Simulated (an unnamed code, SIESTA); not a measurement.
An unnamed-code input for a self-consistent single point of MgS (F-43m, 2 atoms in the cell) (DFT, PBEsol, plane waves, PAW files made with PBE):

Unnamed-code input:
```yaml
crystal:
  lattice:
    - [0.000000, 2.776458, 2.776458]
    - [2.776458, 0.000000, 2.776458]
    - [2.776458, 2.776458, 0.000000]
  atoms:
    - { symbol: Mg, position: [0.000000, 0.000000, 0.000000] }
    - { symbol: S, position: [0.750000, 0.750000, 0.750000] }
kpoints:
  mp_grid: { grid: [10, 10, 10] }
hamiltonian:
  xc: pbesol
  pseudopotentials: { paw: { folder: ./paw }, kind: paw }
scf:
  occupations: { method: fixed }
output:
  forces: true
  eigenvalues: true
  stress: true
```

Q: Write the same calculation as an input for SIESTA.

A: This is the input that was run; spellings and numerical settings could be chosen otherwise.

```
# files in the folder: Mg.psml S.psml (PseudoDojo PBEsol standard)
SystemName  MgS
SystemLabel siesta

NumberOfAtoms                2
NumberOfSpecies              2
%block ChemicalSpeciesLabel
  1 12 Mg
  2 16 S
%endblock ChemicalSpeciesLabel
LatticeConstant              1.0 Ang
%block LatticeVectors
     0.000000000    2.776458000    2.776458000
     2.776458000    0.000000000    2.776458000
     2.776458000    2.776458000    0.000000000
%endblock LatticeVectors
AtomicCoordinatesFormat      Bohr
%block AtomicCoordinatesAndAtomicSpecies
     0.000000000    0.000000000    0.000000000  1
     7.870117825    7.870117825    7.870117825  2
%endblock AtomicCoordinatesAndAtomicSpecies

XC.functional                GGA
XC.authors                   PBEsol
PAO.BasisSize                TZP
PAO.EnergyShift              0.005 Ry
MeshCutoff                   400 Ry
%block kgrid.MonkhorstPack
   10   0   0  0.0
    0  10   0  0.0
    0   0  10  0.0
%endblock kgrid.MonkhorstPack
OccupationFunction           FD
ElectronicTemperature        10 K

MaxSCFIterations             150
SCF.Mixer.Method             Pulay
SCF.Mixer.Weight             0.1
SCF.Mixer.History            8
SCF.DM.Tolerance             1.0E-05
Diag.ParallelOverK           true
WriteForces                  true
```

Basis, cutoffs, solver keys and any potentials are the target program's own. This input uses DFT, GGA PBEsol, numerical atomic orbitals TZP, PseudoDojo PBEsol standard norm-conserving potentials (rewritten from UPF to PSML). Both were run: pressure 3.38 GPa in the unnamed code and 5.32 in SIESTA; gap on the mesh 3.582 eV in the unnamed code and 3.662 in SIESTA. The unnamed code's pressure is the one without its finite-basis correction.

On SIESTA: the starting cell comes from a database of computed structures (which also holds hypothetical and non-ambient phases and stackings), without a prior relaxation at this level. For this run, on top of that: lattice scaled by 0.98. Values carry the incompleteness of an atom-centred basis. With a pressure of about 5 GPa the cell is away from its equilibrium volume at this level.

On the unnamed code: the starting cell comes from a database of computed structures (which also holds hypothetical and non-ambient phases and stackings), without a prior relaxation at this level. For this run, on top of that: lattice scaled by 0.98. With a pressure of about 3 GPa the cell is away from its equilibrium volume at this level.
